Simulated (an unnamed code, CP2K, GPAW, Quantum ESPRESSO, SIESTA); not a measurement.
# SrGe3Pd (I4mm, 5 atoms in the cell) computed with different codes at matched settings

Self-consistent single point, at a second geometry (lattice scaled by 0.98). First geometry:

```
SrGe3Pd
1.0
   -2.24079     2.24079     5.14480
    2.24079    -2.24079     5.14480
    2.24079     2.24079    -5.14480
Sr Ge Pd
1 3 1
Cartesian
  0.00000   0.00000  10.27508
  0.00000   0.00000   4.11275
  0.00000   2.24079   2.60481
  2.24079   0.00000   2.60481
  0.00000   0.00000   6.61724
```

Shared settings, as the unnamed code writes them: kpoints.mp_grid.grid = 6 6 6; scf.occupations.method = gaussian; scf.occupations.width = 0.1 eV. Potentials and cutoffs stand in the table.

```json
[
 {"code": "Quantum ESPRESSO", "model": "PBEsol, PseudoDojo standard norm-conserving (PBESOL) pseudopotentials", "ΔF from the first geometry (meV/atom)": "5.2", "pressure (GPa)": "3.44", "largest force (eV/Å)": "0.231", "cutoff": "85 Ry"},
 {"code": "SIESTA", "model": "GGA PBEsol, numerical atomic orbitals TZP, PseudoDojo PBEsol standard norm-conserving potentials (rewritten from UPF to PSML)", "ΔF from the first geometry (meV/atom)": "44.9", "pressure (GPa)": "9.04", "largest force (eV/Å)": "0.429", "cutoff": "grid 350 Ry"},
 {"code": "unnamed code", "model": "PBEsol, PAW files made with PBE", "ΔF from the first geometry (meV/atom)": "4.8", "pressure (GPa)": "3.34", "largest force (eV/Å)": "0.231", "cutoff": "default"},
 {"code": "CP2K", "model": "PBEsol, GPW, DZVP-MOLOPT-SR-GTH basis, GTH-PBE potentials (GTH_POTENTIALS)", "ΔF from the first geometry (meV/atom)": "28.9", "pressure (GPa)": "6.81", "largest force (eV/Å)": "0.473", "cutoff": "grid 500 Ry"},
 {"code": "GPAW", "model": "PBEsol, GPAW PAW datasets PBEsol (made by gpaw-setup)", "ΔF from the first geometry (meV/atom)": "6.2", "pressure (GPa)": "3.55", "largest force (eV/Å)": "0.259", "cutoff": "550 eV"}
]
```

Size of the force on each atom (eV/Å): Sizes of forces hide their directions.

| code | Sr1 | Ge2 | Ge3 | Ge4 | Pd5 |
|---|---|---|---|---|---|
| Quantum ESPRESSO | 0.067 | 0.231 | 0.063 | 0.063 | 0.171 |
| SIESTA | 0.263 | 0.354 | 0.093 | 0.093 | 0.429 |
| unnamed code | 0.066 | 0.231 | 0.068 | 0.068 | 0.161 |
| CP2K | 0.124 | 0.473 | 0.139 | 0.139 | 0.319 |
| GPAW | 0.073 | 0.259 | 0.086 | 0.086 | 0.159 |

On the unnamed code's run: spin polarisation is off.

The spread over the programs that give each value: ΔF from the first geometry within 40.1 meV/atom; pressure within 5.70 GPa; largest force within 0.242 eV/Å.

SIESTA and CP2K use small atom-centred bases, whose incompleteness enters pressures, forces and empty levels differently from a plane-wave cutoff. The unnamed code's pressure is given at a fixed set of plane waves, as the other plane-wave codes print theirs; with its correction for the finite basis it is 3.38 GPa. In the pressure, SIESTA (by 5.60) and CP2K (by 3.36) lie more than 1 GPa from the median of the plane-wave programs. In the largest force, too, SIESTA and CP2K lie well above the three plane-wave programs, which agree closely with each other.

The starting cell comes from a database of computed structures (which also holds hypothetical and non-ambient phases and stackings), without a prior relaxation at this level. For this run, on top of that: lattice scaled by 0.98.

Left out of this page: FLEUR (with a known weakness of the program).

Keys are those of the unnamed code.
